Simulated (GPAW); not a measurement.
GPAW run on SrTiO3 (Pm-3m, 5 atoms in the cell): self-consistent single point.

Method of the run: PBE, GPAW PAW datasets PBE (gpaw-data 1.0.1) (plane waves; GPAW 25.7.0).

```yaml
crystal:
  lattice:
    - [3.99369, 0.00000, 0.00000]
    - [0.00000, 3.99369, 0.00000]
    - [0.00000, 0.00000, 3.99369]
  atoms:
    - { symbol: Sr, position: [0.00000, 0.00000, 0.00000] }
    - { symbol: Ti, position: [0.50000, 0.50000, 0.50000] }
    - { symbol: O, position: [0.50000, 0.00000, 0.50000] }
    - { symbol: O, position: [0.00000, 0.50000, 0.50000] }
    - { symbol: O, position: [0.50000, 0.50000, 0.00000] }
```

Reference input (self-consistent single point, DFT revPBE, plane waves, GPAW PAW datasets revPBE (gpaw-data 1.0.1)): mode = pw; ecut = 900 eV; xc = revPBE; kpts = 4 4 4; mesh shift (steps) = 0 0 0; occupations.name = methfessel-paxton; occupations.width = 0.02 eV; occupations.order = 0; nbands = -4; convergence.density = 1e-05 e/electron; convergence.energy = 1e-05 eV/electron; convergence.bands = -2. This run's input differs from it in these lines:

```diff
@@ -16,4 +16,4 @@
 calc = GPAW(mode=PW(900),
-            xc='revPBE',
-            kpts={'size': (4, 4, 4), 'gamma': True},
+            xc='PBE',
+            kpts=(1, 1, 1),
             occupations={'name': 'methfessel-paxton', 'width': 0.02, 'order': 0},
```

Its files differ too (potentials: GPAW PAW datasets PBE (gpaw-data 1.0.1)).

Output, abridged:

```
     iter     time        total  log10-change:
                         energy   eigst   dens
iter:   1 --:--:--   -36.148378   +0.61
iter:   2 --:--:--   -32.626240   -0.18  -0.83
iter:   3 --:--:--   -26.520789   +0.52  -0.87
iter:   4 --:--:--   -27.258071   -0.17  -0.84
iter:   5 --:--:--   -28.966442   -0.43  -0.99
   [... lines left out ...]
iter:  98 --:--:--   -20.677882   -1.59  -2.26
iter:  99 --:--:--   -20.620432   -1.72  -2.19
iter: 100 --:--:--   -20.613086   -1.91  -2.30
iter: 101 --:--:--   -23.762503   +0.78  -2.36
iter: 102 --:--:--   -24.522114   +0.55  -1.26
iter: 103 --:--:--   -25.578497   +0.33  -1.25
   [... lines left out ...]
iter: 120 --:--:--   -27.098305   -1.30  -1.29

Did not converge!

Here are some tips:

1) Make sure the geometry and spin-state is physically sound.
2) Use less aggressive density mixing.
3) Solve the eigenvalue problem more accurately at each scf-step.
4) Use a smoother distribution function for the occupation numbers.
5) Try adding more empty states.
6) Use enough k-points.
7) Don't let your structure optimization algorithm take too large steps.
8) Solve the Poisson equation more accurately.
9) Better initial guess for the wave functions.

See details here:

    https://gpaw.readthedocs.io/documentation/convergence.html
Traceback (most recent call last):
   [... frames left out ...]
gpaw.KohnShamConvergenceError: Did not converge!  See text output for help.
```

The run ended unconverged after 120 iterations. 

The starting cell comes from a database of computed structures (which also holds hypothetical and non-ambient phases and stackings), without a prior relaxation at this level. Its lattice was rescaled by a random factor within 2.5 % of one.
